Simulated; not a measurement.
HgS: response to strain

The reference is HgS in the zinc blende structure (space group F-43m, No. 216; a = 5.992 Å). Axes: x, y, z lie along the cube axes.

Strains are applied to the cell and any free atomic positions relax.

Calculations: PBE (PAW, no SOC).

Notes on the quantities. energy relative to the base: free energy F.

```
variant                      energy relative to the base  volume per atom
---------------------------  ---------------------------  ---------------
base                                          0 meV/atom         26.89 Å³
tensor shear ε_xy = +0.29 %                +0.1 meV/atom         26.89 Å³
tensor shear ε_xy = +1.71 %                            ?         26.88 Å³
tensor shear ε_xy = +1.14 %                +1.1 meV/atom         26.88 Å³
tensor shear ε_xy = +1.43 %                +1.7 meV/atom         26.88 Å³
tensor shear ε_xy = +0.57 %                +0.3 meV/atom         26.89 Å³
tensor shear ε_xy = +2.00 %                +3.3 meV/atom         26.88 Å³
tensor shear ε_xy = +0.86 %                            ?         26.88 Å³
```

Q: What belongs in the blanks?

A: 
- tensor shear ε_xy = +1.71 %, energy relative to the base: +2.4 meV/atom
- tensor shear ε_xy = +0.86 %, energy relative to the base: +0.6 meV/atom

Stability against distortions was not tested. All final runs are without spin polarisation.
